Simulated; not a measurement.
## A worked fit of the energy of slabs against their depth, with one run withheld: a (100) slab of SnO2 (cut from a parent of space group no. 136; 12 atoms in the cell)

```yaml
crystal:
  lattice:
    - [4.72578, 0.00000, 0.00000]
    - [0.00000, 3.18043, 0.00000]
    - [0.00000, 0.00000, 22.91289]
  atoms:
    - { symbol: Sn, position: [0.00000, 0.00000, 0.44844] }
    - { symbol: Sn, position: [0.50000, 0.50000, 0.34531] }
    - { symbol: O, position: [0.30700, 0.00000, 0.30551] }
    - { symbol: O, position: [0.19300, 0.50000, 0.40863] }
    - { symbol: O, position: [0.80700, 0.50000, 0.48824] }
    - { symbol: O, position: [0.69300, 0.00000, 0.38512] }
    - { symbol: Sn, position: [0.00000, 0.00000, 0.65469] }
    - { symbol: Sn, position: [0.50000, 0.50000, 0.55156] }
    - { symbol: O, position: [0.30700, 0.00000, 0.51176] }
    - { symbol: O, position: [0.19300, 0.50000, 0.61488] }
    - { symbol: O, position: [0.80700, 0.50000, 0.69449] }
    - { symbol: O, position: [0.69300, 0.00000, 0.59137] }
```
(The smallest cell of the table.)

Method of the run: PBE (plane waves, PAW).

Base settings: basis.ecutwfc = 420 eV; kpoints.mp_grid.grid = 3 5 1; hamiltonian.xc = pbe; hamiltonian.pseudopotentials = {kind: paw} (the program's default PAW files); scf.occupations.method = fermi_dirac; scf.occupations.width = 0.01 eV.

The starting cell has typed, rounded lattice constants, without a prior relaxation at this level. The slab is cut from that crystal, and its faces are unrelaxed. Its lattice was rescaled by up to half a per cent. Spin polarisation is off, though cut faces can carry moments; a gap of a slab can lie between surface states. Forces in the cell shown exceed 1 eV/Å.

Deep slabs follow E = 2Aγ + N·e, so a straight line through E against N gives the surface energy without a separate bulk run; a round N·e is taken off to keep the numbers short. The area A is 15.030 Å².

```
atoms N  E − N·(-2386.232 eV) (eV)
-------  -------------------------
12                          1.6345
18                          1.2264
24                          0.8184
30                               ?
36                          0.0015
```

Fit the line to the 4 rows given and predict the withheld one.

Means: x̄ = 22.500, ȳ = 0.92020. Σ(x − x̄)(y − ȳ) = -21.43 and Σ(x − x̄)² = 315.0, so b = -0.06804 and a = ȳ − b·x̄ = 2.4511; γ = a/2A = 1.306 J/m² (unrelaxed) and e = -2386.3000 eV per atom. The largest residual of the fitted rows is 0.00026. At x = 30 the line gives 0.4099 eV. The run gave 0.4102 eV, a miss of 0.0003 eV. The table is a window of a longer ladder. The rows were chosen because the form fits them, the withheld one included, so this shows the method and is no test of the form.

Left out of this page: 1 run of the series outside the window shown, repeating another row's setting, or not comparable.

Keys are those of the program.
